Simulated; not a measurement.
A stack in vacuum: 3 layers of SnS2, started at antiparallel, no shift (SnS2 octahedral (1T); facing S atop S, which symmetry holds and which is mostly a maximum against sliding).

Methods: PBE+D3(BJ) (plane waves to 420 eV, PAW); PBE+D3(BJ) with spin-orbit coupling (plane waves to 420 eV, PAW). Geometries and values that name no level are of the first. Values not marked SOC have no spin–orbit coupling. Its k-point mesh 9×9×1, Fermi–Dirac width 0.01 eV. A dipole correction is on.

Predict its spacing and gap.

gap between facing atomic planes: 3.65, 3.65 Å
step of the vacuum level across the stack (top less bottom): 0.00 eV
PBE gap over the mesh and listed points off it: 1.42 eV, indirect (lowest direct gap 1.67 eV)
valence and conduction edges under the vacuum level of the lower face: 6.76 and 5.34 eV
PBE+SOC gap at the same geometry: 1.42 eV
